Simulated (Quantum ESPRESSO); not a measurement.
**Convergence test for ZrTiPt (Amm2, 12 atoms in the cell)**

```
CELL_PARAMETERS angstrom
      8.75225     0.00000     0.00000
      0.00000     2.73035     4.59724
      0.00000    -2.73035     4.59724
ATOMIC_POSITIONS crystal
  Zr 0.31388 0.32482 0.32482
  Zr 0.68612 0.32482 0.32482
  Zr 0.19889 0.65897 0.65897
  Zr 0.80111 0.65897 0.65897
  Ti 0.50000 0.84948 0.84948
  Ti 0.00000 0.16557 0.65303
  Ti 0.00000 0.65303 0.16557
  Ti 0.00000 0.16922 0.16922
  Pt 0.24129 0.99467 0.99467
  Pt 0.75871 0.99467 0.99467
  Pt 0.50000 0.84841 0.35689
  Pt 0.50000 0.35689 0.84841
```

Method: PBEsol, GBRV 1.5 ultrasoft (PBESOL) pseudopotentials (plane waves; Quantum ESPRESSO).

The starting cell comes from a database of computed structures (which also holds hypothetical and non-ambient phases and stackings), without a prior relaxation at this level. Its lattice was rescaled by a random factor within 2.5 % of one. Spin polarisation is off. In the base run, with a pressure of about -7 GPa the cell is away from its equilibrium volume at this level. Without a gap this mesh is coarse (it stands for a supercell whose shortest vector is 18 Å).

Held fixed: occupations = smearing; smearing = cold; degauss = 0.0036749 Ry; K_POINTS = automatic 2 5 5 0 0 0; conv_thr = 1e-09 Ry; mixing_beta = 0.4. Moved along with it: ecutrho.

ΔF is the free energy per atom less that of the last row (57 Ry).

```tsv
ecutwfc	ΔF (meV/atom)	pressure (GPa)	largest force (eV/Å)	plane waves	iterations
20 Ry	2342.0	-115.48	0.349	2264	25
25 Ry	___	-26.21	0.176	3142	25
30 Ry	25.3	-8.32	0.159	4132	27
35 Ry	13.5	-6.90	0.156	5215	27
40 Ry	8.1	-7.10	0.157	6360	28
45 Ry	___	-6.96	0.157	7578	27
50 Ry	1.17	-6.83	0.157	8882	27
57 Ry	0.00	-6.88	0.157	10799	29
```

### Question
What belongs in the gaps?

### Answer

- 25 Ry, ΔF (meV/atom): 276.7
- 45 Ry, ΔF (meV/atom): 2.9
